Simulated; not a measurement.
A flat layer of composition BAs (2 atoms a cell), a constructed model, named by its composition alone, at the in-plane lattice given

Computed with PBE with D3(BJ) dispersion (plane waves to 420 eV, PAW).

Slab: 2 atoms; k 9x9x1, smearing 0.025 eV, dipole-corrected; all atoms relaxed; held to the start's symmetry, so lower structures may exist; no spin, no spin-orbit, no U.

End structure:

```
CELL_PARAMETERS angstrom
      3.37750     0.00000     0.00000
     -1.68875     2.92500     0.00000
      0.00000     0.00000    17.00000
ATOMIC_POSITIONS crystal
  B  0.33333 0.66667 0.47059
  As 0.66667 0.33333 0.47059
```

```
Item                                                                    Value
-----------------------------------------------  ----------------------------
gap of the slab on its k-mesh                                         0.75 eV
highest filled level below the top vacuum level                       4.90 eV
energy released by relaxation                                        0.000 eV
cost                                             very roughly 50 core-seconds
```
